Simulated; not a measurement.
Base system: CuI in the zinc blende structure (space group F-43m, No. 216; a = 6.079 Å). Axes: x, y, z lie along the cube axes.

All numbers come from DFT with PBE, PAW potentials and a 420 eV plane-wave cutoff, scalar-relativistic without spin-orbit coupling.

Free-standing slabs (2 atom(s) a layer) normal to [110] with 15 Å of vacuum; in-plane cell held at bulk.

One change was made to it. Results:

The gap character amounts to direct at Γ; the excess energy per area of both faces (slab less bulk energy over the cell's area: twice a surface energy) is 0.16 J/m²; the band gap goes up by 0.364 eV (1.10 eV → 1.47 eV).

What was done to the base?
A. 7 layers
B. 4 layers
C. 6 layers

C, 6 layers. For comparison, the band gap in the other runs: 4 layers gives 1.62 eV; 7 layers gives 1.41 eV.

Slab and bulk use different k-meshes, which limits the precision of the excess energy. Spin-orbit coupling, missing from the scalar runs, can matter with I. Whether these cells are dynamically stable was not tested. All final runs are without spin polarisation. Labels are those of the standard path for the cell's own space group.
